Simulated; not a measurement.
Band offsets of BeTe less Ge at a (110) junction, both in the zinc blende type on the lattice of Ge, plain interfaces, from a 7/7 superlattice relaxed at PBE. Every level ran on that geometry; hybrids on coarser meshes.

Values marked by level come from PBE (plane waves to 420 eV, PAW); HSE06 (plane waves to 420 eV, PAW); HSE06 with spin-orbit coupling (plane waves to 420 eV, PAW). Geometries and values that name no level are of the first. Values not marked SOC have no spin–orbit coupling. Its k-point mesh 8×6×1, Fermi–Dirac width 0.01 eV. HSE06 ran on meshes of its own (5×4×5, 4×3×1, 4×3×4); its edges and gaps are taken over the mesh and over extra points off it, mostly where PBE has its edges.

```json
[
 {"level": "HSE06", "valence offset (eV)": "-1.10", "conduction offset (eV)": "+1.27", "alignment": "–"},
 {"level": "HSE06+SOC", "valence offset (eV)": "-0.94", "conduction offset (eV)": "+1.24", "alignment": "type I"}
]
```

Problem. Why is there no PBE row?

Solution. PBE closes the gap, or all but closes it, in a layer or in the superlattice, so band counts don't tell its edges and its line-up can't be trusted.
